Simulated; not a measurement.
We consider SiO2 (C222₁, No. 20, 12 atoms in the cell; start mp-7648; a measured phase of this formula has another space group), described by PBE0 (plane waves, PAW).

Run with plane-wave cutoff 460 eV, 6×6×4 k mesh (along the axes of the cell as run), Fermi–Dirac smearing 0.01 eV, scalar-relativistic PAW data made under PBE.

Cell (relaxed with PBEsol):

```yaml
crystal:
  lattice:
    - [2.49409, -4.41938, 0.00000]
    - [2.49409, 4.41938, 0.00000]
    - [0.00000, 0.00000, 8.32051]
  atoms:
    - { symbol: Si, position: [0.41481, 0.74319, 0.56273] }
    - { symbol: Si, position: [0.58519, 0.25681, 0.06273] }
    - { symbol: Si, position: [0.74319, 0.41481, 0.43727] }
    - { symbol: Si, position: [0.25681, 0.58519, 0.93727] }
    - { symbol: O, position: [0.10662, 0.53940, 0.45648] }
    - { symbol: O, position: [0.89338, 0.46060, 0.95648] }
    - { symbol: O, position: [0.53940, 0.10662, 0.54352] }
    - { symbol: O, position: [0.46060, 0.89338, 0.04352] }
    - { symbol: O, position: [0.65527, 0.34473, 0.25000] }
    - { symbol: O, position: [0.34473, 0.65527, 0.75000] }
    - { symbol: O, position: [0.32165, 0.32165, 0.00000] }
    - { symbol: O, position: [0.67835, 0.67835, 0.50000] }
```

Task: Give the computed band gap and smallest direct gap on the k points sampled.

Result: 
- band gap = 8.15 eV (on the SCF k mesh) (indirect)
- smallest direct gap on the k points sampled = 8.17 eV

Note: cell and atoms aren't relaxed at this level (largest force component 0.22 eV/Å, pressure -2.4 GPa).

A start named mp-… is a Materials Project structure, which need not be a measured phase.
